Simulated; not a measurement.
Structures of equal composition on the (115) surface of silicon: 2 pairs of surface atoms bonded, P on one of 6 surface atoms, no caps; 2 pairs of surface atoms bonded, P on one of 6 atoms under the surface, no caps. The slabs share one bottom face, and each structure is named by its start. These are constructed structures in small cells; real faces may alloy, dewet or reconstruct in larger ones, and not all known structures of the face are among them. Each computed cell is 2x1 and holds one P atom, so an energy difference per 1x1 cell is half of that per P atom; moments are per 2x1 cell. Slabs of 48 Si and P atoms a computed cell, Fermi-Dirac smearing of 0.025 eV. Bottom of the slabs: built like the top, H on every dangling bond, free. Relaxed from the named starts with such symmetry as they have, on meshes of like density; energies extrapolated to zero smearing; spin only where a row says so; no spin-orbit coupling, no U. Brackets mark spin-polarised runs, whose order is one that fits the cell. Where a second, spin-polarised start was run, the lower counts.

Computed with PBE (plane waves to 420 eV, PAW).

Q: Order them by energy per 1x1 cell (lowest first) at the level PBE.

A: 2 pairs of surface atoms bonded, P on one of 6 surface atoms, no caps (0.000 eV [spin, 1.0 μB a cell], gap 0.42 eV on the mesh), 2 pairs of surface atoms bonded, P on one of 6 atoms under the surface, no caps (0.494 eV [spin, 1.0 μB a cell], gap 0.33 eV on the mesh)
